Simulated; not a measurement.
# MgTe: isotropic strain +0.60 %

Base system: MgTe in the wurtzite structure (space group P6_3mc, No. 186; a = 4.609 Å, c = 7.500 Å).

Now apply this change: every lattice vector is stretched by 0.60 %; the atoms relax in the strained cell.

Computed with PBE, PAW, 420 eV (no spin-orbit coupling). Γ-centred 8×8×5 mesh, Fermi–Dirac width 0.05 eV.

```json
[
 {"quantity": "volume per atom", "base": "34.49 Å³", "changed": "35.12 Å³", "shift": "+0.625 Å³"},
 {"quantity": "space group", "base": "P6_3mc (No. 186)", "changed": "P6_3mc (No. 186)", "shift": "–"},
 {"quantity": "shortest interatomic distance", "base": "2.818 Å", "changed": "2.835 Å", "shift": "+0.017 Å"},
 {"quantity": "energy relative to the base (free energy F)", "base": "0 meV/atom", "changed": "+1.2 meV/atom", "shift": "+1.2 meV/atom"},
 {"quantity": "pressure (mean of the normal stresses, compression positive)", "base": "-0.1 kbar", "changed": "-5.9 kbar", "shift": "-5.86 kbar"},
 {"quantity": "band gap (an upper bound: an edge found on the path is not a true extremum; both cells)", "base": "2.37 eV", "changed": "2.29 eV", "shift": "-0.08 eV"}
]
```

Cost of the whole job for the changed cell (relaxation, final SCF and bands): around 80 core-seconds (rough).

Spin-orbit coupling, missing from the scalar runs, can matter with Te. Whether these cells are dynamically stable was not tested.
